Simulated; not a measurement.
**(MgSe)3/(NaCl)3 rock salt (001) superlattice on MgSe**

A (001) superlattice of 3 layers of MgSe and 3 of NaCl (both in the rock salt type), in-plane lattice that of MgSe; the cell holds Mg3Se3Na3Cl3.

Computed with PBE (plane waves to 420 eV, PAW). Scalar-relativistic, without spin–orbit coupling; PBE gaps are too small against experiment. Its k-point mesh 6×6×2, Fermi–Dirac width 0.01 eV.

```
Quantity                                                                                 Value
-----------------------------------------------------------------------  ---------------------
period                                                                                 17.05 Å
in-plane lattice vector                                                                3.895 Å
strain of bulk NaCl held on this lattice, in plane and along the normal  -3.33 %, then +1.76 %
PBE gap of the superlattice over the mesh and listed points off it                     2.10 eV
```

```yaml
crystal:
  lattice:
    - [3.89453, 0.00000, 0.00000]
    - [0.00000, 3.89453, 0.00000]
    - [0.00000, 0.00000, 17.05028]
  atoms:
    - { symbol: Mg, position: [0.00000, 0.00000, 0.00276] }
    - { symbol: Se, position: [0.50000, 0.50000, 0.00071] }
    - { symbol: Mg, position: [0.50000, 0.50000, 0.16192] }
    - { symbol: Se, position: [0.00000, 0.00000, 0.16192] }
    - { symbol: Mg, position: [0.00000, 0.00000, 0.32109] }
    - { symbol: Se, position: [0.50000, 0.50000, 0.32313] }
    - { symbol: Na, position: [0.50000, 0.50000, 0.49313] }
    - { symbol: Cl, position: [0.00000, 0.00000, 0.49008] }
    - { symbol: Na, position: [0.00000, 0.00000, 0.66192] }
    - { symbol: Cl, position: [0.50000, 0.50000, 0.66192] }
    - { symbol: Na, position: [0.50000, 0.50000, 0.83071] }
    - { symbol: Cl, position: [0.00000, 0.00000, 0.83376] }
```
